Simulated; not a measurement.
# SnTe under a change: tensor shear ε_xy = +0.86 %

Start from SnTe in the rock salt structure (space group Fm-3m, No. 225; a = 6.370 Å). Axes: x, y, z lie along the cube axes.

One thing is altered: a pure shear with ε_xy = ε_yx = 0.0086, atoms relaxed at fixed cell.

Calculations: r2SCAN, PAW, 500 eV (no spin-orbit coupling). k-mesh 13×13×13 (Γ-centred); smearing 0.05 eV (Fermi–Dirac).

```json
[
 {"quantity": "energy relative to the base (free energy F)", "base": "0 meV/atom", "changed": "+0.5 meV/atom", "shift": "+0.5 meV/atom"},
 {"quantity": "pressure (mean of the normal stresses, compression positive)", "base": "0.0 GPa", "changed": "0.0 GPa", "shift": "0.0 GPa"},
 {"quantity": "band gap", "base": "0.13 eV", "changed": "zero", "shift": "–"},
 {"quantity": "valley order (the lowest conduction-band minima on the path, energy above the VBM, named in the base's zone)", "base": "L along ⟨111⟩ 0.13 eV; a point along ⟨110⟩, about 0.6 Å⁻¹ from Γ 0.63 eV; a point along ⟨100⟩, about 0.3 Å⁻¹ from Γ 1.00 eV", "changed": "L along [1-11] 0.02 eV; L along [111] 0.12 eV; a point along [1-10], about 0.6 Å⁻¹ from Γ 0.50 eV; a point along [110], about 0.6 Å⁻¹ from Γ 0.64 eV", "shift": "–"},
 {"quantity": "stress (xx, yy, zz, yz, xz, xy; compression positive) (rough)", "base": "–", "changed": "(0.0, 0.0, 0.0, 0.0, 0.0, -0.3) GPa", "shift": "–"}
]
```

Cost of the whole job for the changed cell (relaxation, final SCF and bands): about 40 core-seconds (a rough figure).

Without a gap, meshes like the base's 13×13×13 leave anisotropic stresses uncertain by several tenths of a GPa, and small strain energies with them. Spin-orbit coupling, missing from the scalar runs, can matter with Te. The cells carry an imposed strain or load. No phonon test of stability was made. The final runs are not spin-polarised. Gaps under 0.05 eV, about the width of the smearing, are given as zero. A zero or small gap of SnTe can be the functional's error rather than a property of the material.
